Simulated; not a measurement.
Method: PBE (plane waves to 420 eV, PAW).

Plane-averaged electrostatic potential energy along the normal, in eV from the Fermi level, for the (111)A surface of zinc-blende GaAs, Ga-terminated, OH on every top atom (bottom of the slab: 3 H on 4 bottom sites):

```
z (Å)  V (eV)
-----  ------
4.02     4.62
4.31     4.62
4.59     4.62
4.88     4.62
5.17     4.62
5.45     4.62
5.74     4.62
6.03     4.62
6.31     4.61
6.60     4.60
6.89     4.58
7.18     4.53
7.46     4.42
7.75     4.15
8.04     3.38
8.32     2.39
8.61     2.11
8.90     1.12
9.19    -0.68
9.47    -1.80
9.76    -3.27
10.05   -5.01
10.33   -5.78
10.62   -4.72
10.91   -2.49
11.19   -0.11
11.48    2.06
11.77    2.69
12.06    1.71
12.34   -0.45
12.63   -1.31
12.92   -1.99
13.20   -4.28
13.49   -6.09
13.78   -5.29
14.06   -3.20
14.35   -1.19
14.64    1.22
14.93    2.68
15.21    2.60
15.50    0.77
15.79   -0.90
16.07   -1.24
16.36   -2.60
16.65   -5.10
16.94   -5.90
17.22   -4.22
17.51   -2.36
17.80   -0.21
18.08    2.08
18.37    2.95
18.66    2.19
18.94    0.07
19.23   -0.82
19.52   -1.19
19.81   -3.30
20.09   -5.45
20.38   -5.08
20.67   -3.15
20.95   -1.24
21.24    1.38
21.53    3.64
21.81    3.17
22.10    1.73
22.39    1.26
22.68    1.79
22.96    4.22
23.25    5.69
23.54    6.07
23.82    6.21
24.11    6.26
24.40    6.28
24.69    6.28
24.97    6.29
25.26    6.29
25.55    6.29
25.83    6.29
26.12    6.29
26.41    6.29
26.69    6.29
26.98    6.29
27.27    6.29
```

Model: 43-atom slab, 14.8 Å thick at the start with caps and adatoms, 3x3x1 mesh, Fermi-Dirac 0.025 eV, dipole correction, 8 atoms held, the rest relaxed; no symmetry held; spin-polarised, no spin-orbit, no U. The slab shows no gap over 0.04 eV on its mesh. The starting moment vanished. It is one candidate, not shown to be the stable structure of the face.

### Question
The surface cell has an area of 57.18 Å². What dipole along the normal does the step between the two vacuum levels imply?

### Answer
the top vacuum level lies 1.67 eV above the bottom one; p = −ε₀ A ΔV (ε₀ = 0.005526 e/(V·Å)) gives -0.53 e·Å a cell.
